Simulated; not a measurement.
## ZrN, response to strain

Start from ZrN in the rock salt structure (space group Fm-3m, No. 225; relaxed with 0.1 eV smearing).

```yaml
crystal:
  lattice:
    - [0.00000, 2.29754, 2.29754]
    - [2.29754, 0.00000, 2.29754]
    - [2.29754, 2.29754, 0.00000]
  atoms:
    - { symbol: N, position: [0.00000, 0.00000, 0.00000] }
    - { symbol: Zr, position: [0.50000, 0.50000, 0.50000] }
```

Cartesian axes are those of the cell as printed.

Strains are applied to the cell and any free atomic positions relax.

All numbers come from PBE, PAW, 420 eV (no SOC).

Candidates:
(a) tensor shear ε_xy = −3.91 %
(b) isotropic strain +0.53 %
(c) uniaxial strain ε_yy = −0.88 %
(d) tensor shear ε_xz = −0.15 %

Notes on the quantities. energy relative to the base: free energy F.

Question: Order them by energy relative to the base, highest first.

Answer: (a) tensor shear ε_xy = −3.91 % (+28 meV/atom), (b) isotropic strain +0.53 % (+2.3 meV/atom), (c) uniaxial strain ε_yy = −0.88 % (+1.6 meV/atom), (d) tensor shear ε_xz = −0.15 % (0.0 meV/atom)

No phonon test of stability was made. The final runs are not spin-polarised. An odd electron count without spin: ZrN.
